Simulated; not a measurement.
## Pressure series in FeGe2

The reference is FeGe2 (space group I4/mcm, No. 140; ferromagnetic; a cell from a computed database, its experimental status unchecked).

```xyz
6
Lattice="-2.9639 2.9639 2.4569 2.9639 -2.9639 2.4569 2.9639 2.9639 -2.4569" Properties=species:S:1:pos:R:3 pbc="T T T"
Fe     0.0000     0.0000     3.6854
Fe     0.0000     0.0000     1.2285
Ge     3.8795     0.9157     0.0000
Ge    -0.9157     2.0482     2.4569
Ge     2.0482     0.9157     2.4569
Ge     0.9157     2.0482     0.0000
```

Cell and atoms are relaxed at each pressure.

All numbers come from r2SCAN, scalar-relativistic without spin-orbit coupling, earlier PAW set.

Notes on the quantities. enthalpy: H = E + PV relative to the base's energy.

| change | largest site moment | lattice parameter a | enthalpy |
|---|---|---|---|
| base | 2.00 μB | 5.928 Å | – |
| pressure −1 GPa | 2.06 μB | 5.951 Å | -0.09 eV/atom |
| pressure 0.9 GPa | 1.93 μB | 5.905 Å | +0.08 eV/atom |
| pressure 2.1 GPa | 1.84 μB | 5.876 Å | +0.19 eV/atom |
| pressure 4.5 GPa | 1.73 μB | 5.833 Å | +0.39 eV/atom |
| pressure 9 GPa | 1.60 μB | 5.772 Å | +0.78 eV/atom |
| pressure 15 GPa | 1.51 μB | 5.709 Å | +1.27 eV/atom |
| pressure 22.5 GPa | 1.42 μB | 5.644 Å | +1.86 eV/atom |
| pressure 30 GPa | 1.36 μB | 5.588 Å | +2.44 eV/atom |

The magnetic state is the one reached from the starting moments; the real material's order can differ, and small cells can't hold many antiferromagnetic ones. Load acts through the strain it causes; cell and atoms are relaxed under it. Whether these cells are dynamically stable was not tested. No other phases were tried under pressure.
